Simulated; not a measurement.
Given:

```xyz
2
Lattice="0.0184 3.3816 3.4251 3.2789 0.0323 3.4112 3.3067 3.3955 0.0045" Properties=species:S:1:pos:R:3 pbc="T T T"
Cl     0.0000     0.0000     0.0000
Rb     3.3020     3.4047     3.4204
```

No spin polarisation.

Method: PBE, no SOC. k-mesh 9×9×9 (Γ-centred); smearing 0.05 eV (Fermi–Dirac).

**Question.** Predict the pressure, gap character and band gap.

**Answer.** 
- Pressure (mean of the normal stresses, compression positive) = -0.04 GPa
- Gap character = direct at Γ
- Band gap = 4.79 eV

The cells carry an imposed strain or load. Stability against distortions was not tested. The cell was made from RbCl in the rock salt structure (space group Fm-3m, No. 225) by this change: strain tensor (xx, yy, zz, yz, xz, xy) = (−1.95, +0.70, +2.00, +0.28, −0.14, +0.69) %.
